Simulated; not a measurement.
A periodic model of amorphous Si$_{24}$O$_{48}$Mo: The frame is taken from the quench, at a set temperature of 300 K (mean kinetic temperature of the stretch 338 K), run with the CHGNet potential and a short-range wall. O atoms were pushed apart under 1.9 Å during the dynamics, to hinder bonds among them. The volume is set by the preparation, not predicted. It is a model cell: composition and starting density were chosen by hand, and all elements were melted together. Formal charges leave 6 electrons over. Levels lie close to the Fermi energy in this frame, and no moments were tried. The stretch lasted under a few ps.

```
MoO48Si24
1.0
   10.33714     0.00000     0.00000
    0.00000    10.33714     0.00000
    0.00000     0.00000    10.33714
Si O Mo
24 48 1
Direct
  0.68315   0.63776   0.88893
  0.65394   0.03128   0.36975
  0.31711   0.75484   0.49442
  0.19158   0.50802   0.41886
  0.93264   0.01188   0.78914
  0.27818   0.33038   0.93560
  0.03443   0.69555   0.22757
  0.52821   0.43206   0.02034
  0.28736   0.25714   0.50977
  0.14929   0.95961   0.19688
  0.51268   0.17075   0.90095
  0.89225   0.05543   0.18999
  0.14454   0.40146   0.69187
  0.06498   0.13918   0.00158
  0.01381   0.78321   0.60049
  0.56970   0.68411   0.63185
  0.37324   0.03771   0.35378
  0.80136   0.64494   0.47092
  0.56073   0.38852   0.54964
  0.52299   0.78770   0.27932
  0.68233   0.14317   0.66248
  0.89064   0.80560   0.02096
  0.63329   0.51692   0.29151
  0.90512   0.55021   0.72157
  0.15794   0.26769   0.01284
  0.46942   0.81135   0.14212
  0.02320   0.01910   0.27249
  0.30828   0.62155   0.41296
  0.36571   0.20667   0.87835
  0.58244   0.30373   0.94914
  0.51009   0.10851   0.34531
  0.23877   0.42479   0.81410
  0.92418   0.15721   0.07314
  0.28944   0.03392   0.22296
  0.57794   0.41793   0.40024
  0.74174   0.72456   0.00709
  0.98952   0.68498   0.71810
  0.65036   0.88400   0.32445
  0.15387   0.80843   0.22012
  0.42530   0.30241   0.56119
  0.77232   0.58258   0.32389
  0.56569   0.11464   0.76366
  0.98950   0.41524   0.72747
  0.67211   0.29666   0.61340
  0.90020   0.88893   0.89059
  0.42694   0.75644   0.61342
  0.16676   0.78106   0.54387
  0.28693   0.10630   0.47097
  0.91286   0.75974   0.47977
  0.62870   0.73015   0.77204
  0.61223   0.45202   0.14938
  0.52321   0.06320   0.01298
  0.83820   0.53984   0.57616
  0.66531   0.71398   0.51168
  0.12783   0.00190   0.04564
  0.98975   0.93252   0.65441
  0.79278   0.53983   0.82633
  0.77279   0.09154   0.28290
  0.54164   0.52885   0.63048
  0.84181   0.91256   0.13015
  0.98523   0.70003   0.07076
  0.04049   0.11254   0.84741
  0.80907   0.09988   0.75428
  0.09354   0.55850   0.29572
  0.23912   0.35596   0.38846
  0.53107   0.63341   0.29344
  0.68802   0.04754   0.53189
  0.37035   0.41524   0.04355
  0.39041   0.87092   0.39677
  0.15597   0.51448   0.57134
  0.55155   0.57316   0.94299
  0.17367   0.26353   0.62687
  0.59526   0.89359   0.01031
```

Method: PBE, scalar-relativistic without spin-orbit coupling (plane waves to 420 eV, PAW). Sampling: the zone centre alone; Fermi-Dirac width 0.02 eV; no spin polarisation. One k-point is coarse where levels lie close to the Fermi energy, as here: forces can move by some tenths of an eV/Å on a denser mesh.

### Question
What static pressure (without the ions' kinetic part) does the frame have on this sampling and cutoff?

### Answer
0.36 GPa

### Question
Give the forces on the atoms.

### Answer

```tsv
atom	Fx	Fy	Fz
Si1	-0.75	-0.16	-0.54
Si2	1.00	1.82	1.60
Si3	-0.90	-0.06	1.63
Si4	0.37	0.65	-2.66
Si5	1.23	-1.80	-1.69
Si6	1.92	-0.18	0.72
Si7	-1.04	0.33	1.86
Si8	-0.62	1.23	-0.18
Si9	-2.01	0.82	0.07
Si10	0.66	0.63	-0.47
Si11	0.56	-0.66	0.23
Si12	-0.85	-2.02	0.27
Si13	-1.64	1.22	-1.33
Si14	0.46	0.48	-1.60
Si15	1.27	2.84	-1.00
Si16	-1.54	-0.07	0.42
Si17	-1.83	-0.60	1.11
Si18	0.66	1.59	-1.77
Si19	-1.30	0.36	1.91
Si20	1.42	0.93	1.14
Si21	0.91	-0.65	-0.45
Si22	-3.08	1.35	0.43
Si23	-0.73	-0.58	-0.83
Si24	0.82	-1.31	-1.67
O25	-0.92	-0.33	0.29
O26	-0.56	1.26	-2.37
O27	0.02	0.90	0.33
O28	0.24	-0.27	0.05
O29	-2.65	1.54	0.00
O30	0.78	0.35	-0.41
O31	1.93	-0.85	-0.09
O32	-0.02	0.17	0.62
O33	0.11	0.32	0.59
O34	-0.36	-0.16	0.60
O35	0.93	-0.29	-0.93
O36	0.78	0.83	-0.28
O37	-0.26	-1.31	1.14
O38	-2.02	-2.14	-0.14
O39	0.99	-0.90	0.13
O40	1.22	0.77	0.54
O41	0.68	-0.35	1.01
O42	0.08	0.01	-0.50
O43	0.59	0.55	0.85
O44	0.39	-0.65	0.31
O45	0.35	1.00	-1.35
O46	-0.16	-0.32	-0.73
O47	0.39	0.55	0.12
O48	0.78	-1.16	-1.15
O49	-0.09	-0.54	0.32
O50	0.40	0.21	-1.03
O51	0.96	-0.32	1.39
O52	0.26	-0.15	-0.17
O53	0.05	-1.07	0.74
O54	-0.26	0.37	0.37
O55	0.09	-0.10	0.18
O56	-0.47	0.44	1.38
O57	-0.75	0.49	1.41
O58	-0.65	1.17	0.81
O59	0.22	-1.82	-0.34
O60	0.34	0.35	-0.39
O61	1.83	-1.63	-0.96
O62	-0.48	-0.24	-0.19
O63	-0.88	0.58	-0.98
O64	1.20	-1.06	1.19
O65	0.16	0.18	0.89
O66	-0.56	1.62	0.67
O67	-0.74	0.45	-1.06
O68	-0.35	-0.73	-1.38
O69	0.46	-0.14	-0.80
O70	-0.27	-0.98	1.44
O71	0.03	-2.07	0.18
O72	1.12	-0.41	-1.03
Mo73	0.09	-0.24	1.54
```
(forces in eV/Å)
